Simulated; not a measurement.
Response to strain in Pd

Start from Pd in the fcc (Cu type) structure (space group Fm-3m, No. 225; a = 3.9428 Å). Axes: x, y, z lie along the cube axes.

Strains are applied to the cell and any free atomic positions relax; under biaxial strain the out-of-plane vector relaxes too.

All numbers come from Kohn–Sham DFT with the PBE functional, run with PAW and 420 eV plane waves, no spin-orbit coupling.

Notes on the quantities. pressure: mean of the normal stresses, compression positive; energy relative to the base: free energy F.

```tsv
change	pressure	shortest interatomic distance	energy relative to the base
base	0.0 GPa	2.788 Å	0 meV/atom
biaxial strain −0.37 %, plane normal [001], relaxed out of plane	0.3 GPa	2.778 Å	+0.2 meV/atom
biaxial strain +4.55 %, plane normal [001], relaxed out of plane	-1.8 GPa	2.755 Å	+14 meV/atom
isotropic strain +3.97 %	-14.1 GPa	2.899 Å	+95 meV/atom
uniaxial strain ε_xx = −3.45 %	6.6 GPa	2.740 Å	+12 meV/atom
uniaxial strain ε_xx = −0.25 %	0.4 GPa	2.784 Å	+0.1 meV/atom
uniaxial strain ε_yy = +2.94 %	-4.4 GPa	2.788 Å	+7.8 meV/atom
uniaxial strain ε_zz = −0.66 %	1.1 GPa	2.779 Å	+0.4 meV/atom
uniaxial strain ε_zz = +1.82 %	-2.9 GPa	2.788 Å	+3.1 meV/atom
tensor shear ε_yz = −0.94 %	0.1 GPa	2.762 Å	+1.1 meV/atom
```

Without a gap, meshes like the base's 20×20×20 leave anisotropic stresses uncertain by several tenths of a GPa, and small strain energies with them. No phonon test of stability was made. The final runs are not spin-polarised. Pd lies near a magnetic instability that expansion can trigger; it was not tested.
